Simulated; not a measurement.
Consider a 16-atom cell of (Ge,Sn) started in the diamond structure, site fractions Ge 0.500, Sn 0.500, short-range order 0.00 in the first shell of the mixed sites (0 is random, a negative value favours unlike neighbours), space group Cm at the end. Its start:

```xyz
16
Lattice="-0.0090 6.2155 6.2155 6.2037 0.0003 6.2062 6.2037 6.2062 0.0003" Properties=species:S:1:pos:R:3 pbc="T T T"
Ge     0.0966    -0.1339    -0.1466
Sn     3.1918     3.0102    -0.0928
Sn     3.1557    -0.0049     3.0980
Ge     6.3003     2.9566     2.9693
Ge    -0.0067     3.1798     3.3164
Sn     2.9876     6.2884     3.1854
Ge     2.8891     3.1190     6.2220
Ge     6.1970     6.4197     6.2830
Sn     1.3233     1.5909     1.5715
Sn     4.7445     4.7067     1.6037
Sn     4.7211     1.6912     4.7942
Sn     7.5270     4.6747     4.6941
Ge     1.5456     4.5805     4.6921
Ge     4.8187     7.7070     4.6040
Sn     4.7515     4.5284     7.6314
Ge     7.7493     7.7954     7.6837
```

The mixing enthalpy is taken against the end members in the diamond type, relaxed in the same cell and mesh.

Calculation: PBE (plane waves to 420 eV, PAW). No spin–orbit coupling. Its k-point mesh 4×4×4, Fermi–Dirac width 0.01 eV.

| end member | weight | volume per atom (Å³) | PBE gap (eV) |
|---|---|---|---|
| Ge | 0.500 | 23.89 | 0.00 |
| Sn | 0.500 | 36.76 | 0.00 |

Predict the alloy's volume, bond lengths, mixing enthalpy and gap.


- volume per atom = 30.22 Å³
- Ge–Sn bonds = 2.710 Å on average, from 2.666 to 2.750 (16)
- Ge–Ge bonds = 2.581 Å on average, from 2.566 to 2.605 (8)
- Sn–Sn bonds = 2.803 Å on average, from 2.784 to 2.844 (8)
- mixing enthalpy per site of the mixed sublattice = 66 meV
- departure of the mean lattice parameter from Vegard's line = +0.4 %
- PBE gap over the mesh and listed points off it = closed or nearly so
